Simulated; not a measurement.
Strongest site found for F on several surfaces, against ½ F2(g).

Host crystals: 3C silicon carbide, with a band gap; rock-salt TiC, a metal or without a clear band gap; monolayer 1H WS2, with a band gap (PBE, PBE, scalar-relativistic without spin-orbit coupling).

Computed with PBE (plane waves to 420 eV, PAW).

Counted are starts at which the adsorbate stayed whole and on top. Thin slabs; no dispersion, zero-point or thermal terms; negative values mean binding. On Pd, under a full layer of F, the top metal layer slid sideways out of its regular fcc stacking during relaxation, so that row isn't for an intact (111) surface.

```
surface, area an adsorbate                       bonded to  E_ads (eV)  shortest bond to the host (Å)
-----------------------------------------------  ---------  ----------  -----------------------------
fcc Pd (111), 7 Å²                                    2 Pd       -1.52                           2.08
bcc Mo (110), 28 Å²                                   3 Mo       -3.92                            ___
rock-salt TiC (100) (C + Ti on top), 19 Å²              Ti       -2.68                           1.78
fcc Ag (111), 30 Å²                                   3 Ag       -2.42                           2.33
fcc Ni, ferromagnetic (111), 11 Å²                    3 Ni         ___                           1.95
monolayer 1H WS2 basal plane, 79 Å²                      S       -0.40                            ___
3C silicon carbide (110) (C + Si on top), 54 Å²         Si         ___                            ___
fcc Pt (111), 27 Å²                                     Pt       -1.77                           1.96
fcc Ni, ferromagnetic (111), 5 Å²                     3 Ni       -2.08                           1.98
```

Task: What belongs in the gaps?

Result: 
- bcc Mo (110), 28 Å², shortest bond to the host (Å): 2.13
- fcc Ni, ferromagnetic (111), 11 Å², E_ads (eV): -2.60
- monolayer 1H WS2 basal plane, 79 Å², shortest bond to the host (Å): 1.89
- 3C silicon carbide (110) (C + Si on top), 54 Å², E_ads (eV): -4.15
- 3C silicon carbide (110) (C + Si on top), 54 Å², shortest bond to the host (Å): 1.61
